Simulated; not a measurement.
Consider HgTe in the zinc blende structure (space group F-43m, No. 216; a = 6.573 Å).

Structures relaxed with r2SCAN/PAW, no SOC.

Base:

Simulated powder pattern, Co Kα, λ = 1.79026 Å (kinematic, ideal powder, no thermal factors, no anomalous dispersion; the 10 strongest lines at most, above 2 %, up to 2θ = 90°):

```csv
2θ (°),I/Imax (%),hkl
27.29,100,(111)
31.61,5.4,(200)
45.31,76,(220)
53.70,50,(311)
66.02,13,(400)
72.83,21,(331)
75.04,2.3,(420)
83.70,28,(422)
```

Now apply this change: the cell is scaled by 0.9800 in all directions; the atoms relax in the strained cell.

After the change:

Simulated powder pattern, Co Kα, λ = 1.79026 Å (kinematic, ideal powder, no thermal factors, no anomalous dispersion; the 10 strongest lines at most, above 2 %, up to 2θ = 90°):

```tsv
2θ (°)	I/Imax (%)	hkl
27.86	100	(111)
32.27	5.4	(200)
46.29	75	(220)
54.89	49	(311)
67.54	13	(400)
74.56	21	(331)
76.85	2.3	(420)
85.81	28	(422)
```

The indices refer to the base's conventional cell; one index is shown for lines that coincide.

Stability against distortions was not tested. All final runs are without spin polarisation.
